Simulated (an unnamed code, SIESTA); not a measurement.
## One structure in several programs: MoSi2 (P1, 3 atoms in the cell)

Self-consistent single point.

```
CELL_PARAMETERS angstrom
     -1.60500     1.60500     3.92500
      1.60500    -1.60500     3.92500
      1.60500     1.60500    -3.92500
ATOMIC_POSITIONS crystal
  Si 0.65162 0.66315 0.99126
  Si 0.34219 0.31510 0.97653
  Mo 0.00618 0.02174 0.03221
```

Shared settings, as the unnamed code writes them: kpoints.mp_grid.grid = 7 7 9; magnetization.spin_orbit = true; scf.occupations.method = gaussian; scf.occupations.width = 0.0073 Ry. Potentials and cutoffs stand in the table.

| code | model | pressure (GPa) | largest force (eV/Å) | cutoff |
|---|---|---|---|---|
| unnamed code | PBE with spin-orbit coupling, default PAW files | 3.79 | 1.460 | 30.9 Ry |
| SIESTA | GGA PBE with spin-orbit coupling, numerical atomic orbitals DZP, PseudoDojo PBE fully relativistic norm-conserving potentials (rewritten from UPF to PSML) | – | 1.510 | grid 300 Ry |

Size of the force on each atom (eV/Å): Sizes of forces hide their directions.

| code | Si1 | Si2 | Mo3 |
|---|---|---|---|
| unnamed code | 0.651 | 1.460 | 1.372 |
| SIESTA | 0.683 | 1.510 | 1.387 |

A dash marks a value that a program does not give, or that is left out as unsure.

The spread over the programs that give each value: largest force within 0.050 eV/Å.

SIESTA uses small atom-centred bases, whose incompleteness enters pressures, forces and empty levels differently from a plane-wave cutoff.

The starting cell has typed, rounded lattice constants, without a prior relaxation at this level. Its atoms were displaced at random from the sites of space group no. 139.

Keys are those of the unnamed code.
